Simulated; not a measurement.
Electronic density of states of amorphous titania (Ti20O39), density 3.39 g/cm³, on a 2×2×2 Γ-centred mesh with a Gaussian width of 0.1 eV; energies count from the Fermi level, which lies just above the level filled by the two excess electrons of this oxygen-poor cell. Cell and mesh are small, so fine structure isn't converged. Method: PBE, scalar-relativistic without spin-orbit coupling (plane waves to 420 eV, PAW). Sampling: a 2×2×2 Γ-centred mesh; Fermi-Dirac width 0.02 eV; no spin polarisation, so a magnetic state with the excess electrons localised on Ti (as Ti³⁺) was not tried, and PBE without a U tends to miss such localisation. The usual formal charges leave 2 electrons over, so the level spacing at the Fermi energy parts defect or band states and needn't be the band gap. This spacing is small, near the bands' dispersion over the mesh, so it is a value of this cell and mesh.

Preparation: random packing, a CHGNet melt and quench, and a DFT relaxation. O atoms were pushed apart under 1.9 Å during the dynamics, to hinder bonds among them. The hot cell started wider than the set density and was brought back towards it in steps. It is the lowest in DFT energy of 8 quenches. It is a model cell: composition and starting density were chosen by hand, and all elements were melted together. No dispersion term was used. A short ab initio anneal came between quench and relaxation. Its density started from a set value of 3.43 and ended at 3.39 g/cm³. The simulated quench (nominally 120 K/ps over its main leg) is rapid and tends to freeze in more defects than a deposited or slowly cooled glass has. Values belong to this one cell and scatter from quench to quench. Volume and shape were free in the relaxation. On a 2×2×2 Γ-centred mesh force components of up to 0.17 eV/Å stay, since the relaxation ran on the zone centre alone.

```tsv
E - EF (eV)	states/(eV atom)
-12.00	0.00
-11.90	0.00
-11.80	0.00
-11.70	0.00
-11.60	0.00
-11.50	0.00
-11.40	0.00
-11.30	0.00
-11.20	0.00
-11.10	0.00
-11.00	0.00
-10.90	0.00
-10.80	0.00
-10.70	0.00
-10.60	0.00
-10.50	0.00
-10.40	0.00
-10.30	0.00
-10.20	0.00
-10.10	0.00
-10.00	0.00
-9.90	0.00
-9.80	0.00
-9.70	0.00
-9.60	0.00
-9.50	0.00
-9.40	0.00
-9.30	0.00
-9.20	0.00
-9.10	0.00
-9.00	0.00
-8.90	0.00
-8.80	0.00
-8.70	0.00
-8.60	0.00
-8.50	0.00
-8.40	0.00
-8.30	0.00
-8.20	0.00
-8.10	0.00
-8.00	0.00
-7.90	0.00
-7.80	0.00
-7.70	0.00
-7.60	0.00
-7.50	0.04
-7.40	0.19
-7.30	0.37
-7.20	0.48
-7.10	0.47
-7.00	0.52
-6.90	0.59
-6.80	0.71
-6.70	0.71
-6.60	0.78
-6.50	0.85
-6.40	0.95
-6.30	1.09
-6.20	1.12
-6.10	1.15
-6.00	1.23
-5.90	1.30
-5.80	1.23
-5.70	1.11
-5.60	1.00
-5.50	0.91
-5.40	0.87
-5.30	0.88
-5.20	0.90
-5.10	0.91
-5.00	0.91
-4.90	0.92
-4.80	0.86
-4.70	0.82
-4.60	0.80
-4.50	0.81
-4.40	0.83
-4.30	0.87
-4.20	0.88
-4.10	0.92
-4.00	0.98
-3.90	0.98
-3.80	0.96
-3.70	0.95
-3.60	0.98
-3.50	0.92
-3.40	0.89
-3.30	0.81
-3.20	0.73
-3.10	0.70
-3.00	0.64
-2.90	0.50
-2.80	0.30
-2.70	0.20
-2.60	0.11
-2.50	0.02
-2.40	0.00
-2.30	0.00
-2.20	0.00
-2.10	0.00
-2.00	0.00
-1.90	0.00
-1.80	0.00
-1.70	0.00
-1.60	0.00
-1.50	0.00
-1.40	0.00
-1.30	0.00
-1.20	0.00
-1.10	0.00
-1.00	0.00
-0.90	0.00
-0.80	0.00
-0.70	0.00
-0.60	0.00
-0.50	0.00
-0.40	0.00
-0.30	0.01
-0.20	0.09
-0.10	0.17
0.00	0.16
0.10	0.35
0.20	0.64
0.30	0.83
0.40	0.84
0.50	0.92
0.60	1.05
0.70	1.00
0.80	0.86
0.90	0.83
1.00	0.84
1.10	0.93
1.20	0.99
1.30	0.94
```

The level spacing at the Fermi energy on this mesh is 0.12 eV; the broadening fills part of it in the curve.
